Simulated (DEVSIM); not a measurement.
Structure: Au/Ta2O5/p-GaAs capacitor, at 300 K.

| layer (left to right) | material | thickness (nm) | Na (cm⁻³) |
|---|---|---|---|
| 1 | Ta2O5 | 11.0 | - |
| 2 | GaAs | 14000 | 2.2e15 |

Metal gate on the left, work function 5.1 eV. Fixed charge at the semiconductor interface 0 cm⁻² (in units of +e); interface traps 8.1e11 cm⁻² eV⁻¹, uniform in energy, neutral level at 0.3 of the gap above the valence band.

The device is made up for the run: typed textbook-type constants, with dimensions and the other settings drawn at random. Values at 300 K; Nc and Nv go as T^1.5, mobilities as T to minus their exponent, the gap by Varshni's rule with the affinity fixed.

```tsv
parameter	Ta2O5	GaAs
gap (eV)	4.4	1.424
affinity (eV)	3.3	4.07
permittivity	24	12.9
Nc (cm⁻³)	-	4.7e17
Nv (cm⁻³)	-	9e18
Varshni α (eV/K)	-	0.000541
Varshni β (K)	-	204
```

DEVSIM, 1D Poisson equation in equilibrium, Boltzmann statistics, complete ionisation; no quantum confinement or tunnelling. Metal contacts follow the ideal Schottky-Mott rule: no Fermi-level pinning, no interface dipoles.

Base results: threshold voltage (band bending 2φF) (V) 0.96; minimum of the low-frequency capacitance (μF/cm²) 0.135; flat-band voltage (V) -0.19; capacitance of the dielectric stack (μF/cm²) 1.93.

What follows from this one change: gate work function 5.1 → 4.8 eV?

threshold voltage (band bending 2φF) 0.96 → 0.66 V; minimum of the low-frequency capacitance little changed (0.135 μF/cm²); flat-band voltage -0.19 → -0.49 V; capacitance of the dielectric stack little changed (1.93 μF/cm²).

What follows from this one change: Ta2O5 thickness 0.011 → 0.0077 μm?

threshold voltage (band bending 2φF) 0.96 → 0.94 V; minimum of the low-frequency capacitance 0.135 → 0.138 μF/cm²; flat-band voltage little changed (-0.19 V); capacitance of the dielectric stack 1.93 → 2.76 μF/cm².

What follows from this one change: fixed charge 0 → 2.85e+12 cm^-2?

threshold voltage (band bending 2φF) 0.96 → 0.73 V; minimum of the low-frequency capacitance little changed (0.135 μF/cm²); flat-band voltage -0.19 → -0.43 V; capacitance of the dielectric stack little changed (1.93 μF/cm²).

What follows from this one change: substrate doping 2.2e+15 → 4.4e+15 cm^-3?

threshold voltage (band bending 2φF) 0.96 → 0.99 V; minimum of the low-frequency capacitance 0.135 → 0.140 μF/cm²; flat-band voltage -0.19 → -0.21 V; capacitance of the dielectric stack little changed (1.93 μF/cm²).

What follows from this one change: interface trap density 8.1e+11 → 1e+11 cm^-2 eV^-1?

threshold voltage (band bending 2φF) 0.96 → 0.91 V; minimum of the low-frequency capacitance 0.135 → 0.0304 μF/cm²; flat-band voltage -0.19 → -0.18 V; capacitance of the dielectric stack little changed (1.93 μF/cm²).

What follows from this one change: temperature 300 → 350 K?

threshold voltage (band bending 2φF) 0.96 → 0.93 V; minimum of the low-frequency capacitance little changed (0.135 μF/cm²); flat-band voltage -0.19 → -0.12 V; capacitance of the dielectric stack little changed (1.93 μF/cm²).
